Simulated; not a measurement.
## What uniaxial strain ε_zz = +1.00 % does to Ba

Base system: Ba in the bcc (W type) structure (space group Im-3m, No. 229; a = 4.8819 Å; relaxed with 0.1 eV smearing). Axes: x, y, z lie along the cube axes.

One thing is altered: the cell is stretched by 1.00 % along z with no lateral relaxation; the atoms relax in the strained cell.

Calculations: plane-wave PAW DFT at the PBEsol level (unnamed code 420 eV), scalar-relativistic without spin-orbit coupling. Settings: 19×19×19 k-points, 0.1 eV Fermi–Dirac smearing.

The volume per atom grows by 0.582 Å³ to 58.76 Å³ and the shortest interatomic distance grows by 1.4 pm to 424.2 pm. The energy hardly moves and the pressure (mean of the normal stresses, compression positive) falls from 0.01 GPa to -0.08 GPa. The band gap remains zero and the stress (xx, yy, zz, yz, xz, xy; compression positive) amounts to (-0.07, -0.07, -0.11, 0.00, 0.00, 0.00) GPa.

Final structure:

```xyz
1
Lattice="-2.4409 2.4409 2.4654 2.4409 -2.4409 2.4654 2.4409 2.4409 -2.4654" Properties=species:S:1:pos:R:3 pbc="T T T"
Ba     0.0000     0.0000     0.0000
```

Cost of the whole job for the changed cell (relaxation, final SCF and bands): roughly 40 core-seconds.

No phonon test of stability was made.
